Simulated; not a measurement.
NbAs (Pm-3m) against Mo in narrow wires

NbAs (Pm-3m) has a bulk resistivity ρ₀ of 23.0 μΩ·cm and a mean free path ℓ of 6.17 nm. Mo (Im-3m): ρ₀ = 5.36 μΩ·cm, ℓ = 12.6 nm. Both at 300 K by PBEsol, DFPT electron-phonon coupling, linearised Boltzmann equation (plane waves, PAW, scalar-relativistic); third figures are kept for the arithmetic, and halving the electron mesh moves ρ₀ by up to 3 and 1 % at 300 K, and ℓ by up to 7 and 2 % (the most at any temperature). Cell of NbAs (Pm-3m): a = 3.1817 Å, b = 3.1817 Å, c = 3.1817 Å, α = 90.00°, β = 90.00°, γ = 90.00°. On Mo: eigensolver warning.

Square wire of width d: ρ − ρ₀ = ρ₀ℓ × [0.75(1 − p)/d + 1.5R/((1 − R)D)], with p = 0, R = 0.2, D = d.

### Question
Reduce the formula and give each metal's size term.

### Answer
With D = d the size term is Kρ₀ℓ/d, K = 0.75 × 1.0 + 1.5 × 0.2/0.80 = 1.12. NbAs (Pm-3m): ρ₀ℓ = 14.2×10⁻¹⁶ Ω·m², ρ = 23.0 + 159/d. Mo: 6.75×10⁻¹⁶ Ω·m², ρ = 5.36 + 75.6/d (μΩ·cm, d in nm).

### Question
Where, if anywhere, do the two curves cross in favour of NbAs (Pm-3m)?

### Answer
Nowhere: neither ρ₀ nor ρ₀ℓ of NbAs (Pm-3m) lies under that of Mo.

### Question
Tabulate ρL/d² for L = 1 μm against the trench width w. Take w = 10, 14, 20, 45 nm.

### Answer
| w (nm) | ρ, NbAs (Pm-3m) (μΩ·cm) | Ω/μm, NbAs (Pm-3m) | ρ, Mo (μΩ·cm) | Ω/μm, Mo |
|---|---|---|---|---|
| 10 | 39 | 3900 | 12.9 | 1290 |
| 14 | 34 | 1750 | 10.8 | 550 |
| 20 | 31 | 770 | 9.1 | 230 |
| 45 | 27 | 131 | 7.0 | 35 |

The line of Mo has the lower resistance at w = 10, 14, 20, 45 nm.

The formula is the first-order form of the Fuchs-Sondheimer and Mayadas-Shatzkes models for a square wire of an isotropic metal and fails where d lies far under ℓ. Neither p nor R nor D comes from the calculation. ℓ is weighted by the current that each state carries; one path shared by all states gives a smaller ρ₀ℓ, by an amount that differs from metal to metal. Impurities, surface states and whether the polymorph can be grown are outside these numbers.

Computed structure with no diffraction record at hand here (it may be known, metastable or hypothetical): NbAs (Pm-3m).
